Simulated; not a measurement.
Surface energy of faces of bcc Na in PBE and in r2SCAN, in the program (plane waves, PAW). Symmetric slabs relaxed with PBE from ideal cuts in 1x1 cells (the lowest computed cut and spin start of each face; real faces may reconstruct in larger cells); r2SCAN values are single points on them, with the bulk at the same level. No spin-orbit coupling, no U.

```
face   PBE (J/m²)  r2SCAN (J/m²)
-----  ----------  -------------
(100)        0.23           0.25
(110)        0.21           0.23
(111)        0.25           0.28
(210)        0.22           0.25
(221)        0.24              ?
(320)        0.22           0.25
```

Problem. Fit a straight line y = a·x + b by least squares to the 5 complete rows (x: PBE (J/m²); y: r2SCAN (J/m²)).

Solution. the means are x̄ = 0.2260 and ȳ = 0.2520; Σ(x − x̄)² = 0.00092000 and Σ(x − x̄)(y − ȳ) = 0.0010400, so a = 1.130 and b = ȳ − a·x̄ = -0.003. The largest residual is 0.007.

Problem. What does the line predict for the withheld row, (221), and what did the calculation give?

Solution. the line gives 0.27; the calculation gave 0.27, a miss of 0.00, of the size of the fitted rows' scatter and rounding.

The program is a code for electronic structure.
